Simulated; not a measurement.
# SiO2: band gap against strain

SiO2 (rutile, P4_2/mnm, 7.854 Å³/atom at rest, c along z) under a strain ε along c (axis z), the other axes held. PBEsol in a plane-wave DFT program (PAW, default set), 420 eV, 8×8×12 Γ-centred mesh, Fermi-Dirac smearing 0.05 eV; ions are relaxed within the symmetry of each cell. Gaps are the smallest over the k-mesh and a band path, without spin-orbit coupling; in all rows the valence edge lies at Γ and the conduction edge at Γ.

Here s stands for strain and Eg for gap.

```csv
strain (%),gap (eV)
0.00,5.354
0.60,5.227
1.20,5.100
1.80,4.974
3.00,?
```

The 4 complete rows are fitted with a straight line, Eg against s. Means: s 0.90000, Eg 5.1638. About the means, the sum of products is -0.38010 and the sum of squares of s is 1.8000; the slope is their ratio. Least squares gives Eg = 5.3538 - 0.21117·s. Residuals (row less fit): 0.0002, -0.0001, -0.0004, 0.0003; standard error 0.0004 (degrees of freedom: 2). Over these rows the gap moves by about -21 eV per unit strain.

Question: Estimate the missing Eg (s = 3.00); what did the run itself give?

Answer: Eg = 5.3538 - 0.21117 × 3.0 = 4.7203 eV. The calculation gives 4.724 eV, 0.0037 eV above the prediction (0.6 % of the range of Eg in the table). The row lies outside the fitted rows, so this is an extrapolation. The fitted rows scatter only by rounding.

One order more, fitted to all 6 runs of the series, follows each within 0.001, so the miss is the next term of a smooth law. SiO2 is here stishovite, a high-pressure form. Rows are the converged runs of the series near zero and its far end; series whose fitted rows scatter by over a few per cent of the range, as at a crossing or softening among them, aren't shown in this form. Most that stay on the fit to the last digits aren't either.
